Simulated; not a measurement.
Take Mo in the bcc (W type) structure (space group Im-3m, No. 229; relaxed with 0.1 eV smearing) as the base.

```xyz
1
Lattice="-1.5806 1.5806 1.5806 1.5806 -1.5806 1.5806 1.5806 1.5806 -1.5806" Properties=species:S:1:pos:R:3 pbc="T T T"
Mo     0.0000     0.0000     0.0000
```

Cartesian axes are those of the cell as printed.

Computed with PBE, without spin-orbit coupling.

Base values:

```
Quantity                         Value
-----------------------------  -------
Shortest interatomic distance  2.738 Å
Band gap                          zero
```

It is then changed as follows: a pure shear with ε_xz = ε_zx = -0.0094; the atoms relax in the strained cell.

Predict the new energy relative to the base.

The energy grows by 1.7 meV/atom.

What does the calculation give for the stress after the change?

The stress (xx, yy, zz, yz, xz, xy; compression positive) amounts to (0.1, 0.1, 0.1, 0.0, 1.9, 0.0) GPa.

How does this affect the shortest interatomic distance?

The shortest interatomic distance shrinks by 0.017 Å to 2.721 Å.

What does the calculation give for the band gap after the change?

The band gap stays zero.

Stability against distortions was not tested. The final runs are not spin-polarised.
